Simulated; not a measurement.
# TiHgO3, pressure series

Base system: TiHgO3 (space group R-3c, No. 167; a cell from a computed database, its experimental status unchecked).

```cif
data_Hg2O6Ti2
_chemical_formula_sum 'Ti2 Hg2 O6'
_space_group_name_H-M_alt 'P 1'
_space_group_IT_number 1
_cell_length_a 5.49614
_cell_length_b 5.49614
_cell_length_c 5.49614
_cell_angle_alpha 58.400
_cell_angle_beta 58.400
_cell_angle_gamma 58.400
loop_
_space_group_symop_operation_xyz
  'x, y, z'
loop_
_atom_site_label
_atom_site_type_symbol
_atom_site_fract_x
_atom_site_fract_y
_atom_site_fract_z
_atom_site_occupancy
Ti1 Ti 0.50000 0.50000 0.50000 1
Ti2 Ti 0.00000 0.00000 0.00000 1
Hg1 Hg 0.25000 0.25000 0.25000 1
Hg2 Hg 0.75000 0.75000 0.75000 1
O1 O 0.83494 0.25000 0.66506 1
O2 O 0.16506 0.75000 0.33494 1
O3 O 0.66506 0.83494 0.25000 1
O4 O 0.33494 0.16506 0.75000 1
O5 O 0.25000 0.66506 0.83494 1
O6 O 0.75000 0.33494 0.16506 1
```

Cell and atoms are relaxed at each pressure.

The values are results of PBEsol, no SOC, not measurements.

Notes on the quantities. lattice parameter a: that of the conventional hexagonal cell, not of the rhombohedral primitive cell listed above. enthalpy: H = E + PV relative to the base's energy.

| case | lattice parameter a | band gap | enthalpy |
|---|---|---|---|
| base | 5.363 Å | 1.46 eV | – |
| pressure −2 GPa | 5.377 Å | 1.43 eV | -0.14 eV/atom |
| pressure −1 GPa | 5.370 Å | 1.45 eV | -0.07 eV/atom |
| pressure 0.3 GPa | 5.361 Å | 1.46 eV | +0.02 eV/atom |
| pressure 0.7 GPa | 5.358 Å | 1.47 eV | +0.05 eV/atom |
| pressure 1.5 GPa | 5.352 Å | 1.48 eV | +0.11 eV/atom |
| pressure 3 GPa | 5.342 Å | 1.49 eV | +0.21 eV/atom |
| pressure 5 GPa | 5.329 Å | 1.51 eV | +0.35 eV/atom |
| pressure 7.5 GPa | 5.314 Å | 1.54 eV | +0.52 eV/atom |
| pressure 10 GPa | 5.300 Å | 1.56 eV | +0.69 eV/atom |

Spin-orbit coupling, missing from the scalar runs, can matter with Hg. Load acts through the strain it causes; cell and atoms are relaxed under it. Whether these cells are dynamically stable was not tested. No other phases were tried under pressure. All final runs are without spin polarisation.
